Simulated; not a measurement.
For AlP (model structure, within 0.1 Å of Fm-3m, No. 225, 8 atoms in the cell), LDA (plane waves, PAW) gives:

* **bulk modulus**: 111 GPa
* **cohesive energy**: 4.59 eV/atom

**Question.** What does PBEsol (plane waves, PAW) give for the same quantities?

**Answer.** 
- bulk modulus: 109 GPa (stays essentially unchanged)
- cohesive energy: 4.22 eV/atom (shrinks by 0.37 eV/atom)

Changes are worked out from the printed values.

Unless a cell is named, each level is at its own relaxed cell (LDA 15.66, PBEsol 15.94 Å³/atom).

Caveats: the bulk modulus is −V dP/dV from two relaxed cells at ±2 % in volume (LDA, PBEsol). The program's density-functional and Hartree–Fock values are scalar-relativistic unless marked +SOC, with PAW data made under PBE.

A model structure was made by putting elements into a prototype or built by hand; it is no filed structure, need not be a known phase, and can be a saddle point held by its symmetry.
